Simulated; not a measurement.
We consider antifluorite K2Te, described by r²SCAN0 (plane waves, PAW).

Run with plane-wave cutoff 520 eV, 6×6×6 k mesh, Fermi–Dirac smearing 0.01 eV, scalar-relativistic PAW data made under PBE.

Pressure at four volumes; x = ln(V/45.364 Å³). One pressure is withheld.

```
V (Å³/atom)        x  P (GPa)
-----------  -------  -------
43.096       -0.0513    0.832
45.364        0.0000   -0.007
46.498        0.0247   -0.348
47.632        0.0488        ?
```

Task: Pass a parabola P(x) through the three rows shown, estimate the bulk modulus and its pressure derivative near zero pressure, and predict the withheld pressure.

Result: Slopes between the rows: (-0.007 − (0.832))/(0.0000 − (-0.0513)) = -16.35 and (-0.348 − (-0.007))/(0.0247 − (0.0000)) = -13.81 GPa. Their difference over the span 0.0760 is c = 2.54/0.0760 = 33.4 GPa, so P(x) = 0.832 + (-16.35)(x − (-0.0513)) + 33.4 (x − (-0.0513))(x − (0.0000)). At the middle row B = −dP/dx = −[-16.35 + 33.4 × 0.0513] = 14.6 GPa, and B′ = dB/dP = 2c/B = 4.6. At x = 0.0488 the parabola gives -0.641 GPa; the run gives -0.646 GPa. The Birch–Murnaghan fit to the energies at all volumes has B0 = 14.6 GPa and B′ = 4.5.

Note: the relaxation could not lower the start's symmetry, so the cell can be a saddle point above a distorted one.

Spin–orbit coupling is not included.

The program is a first-principles code.
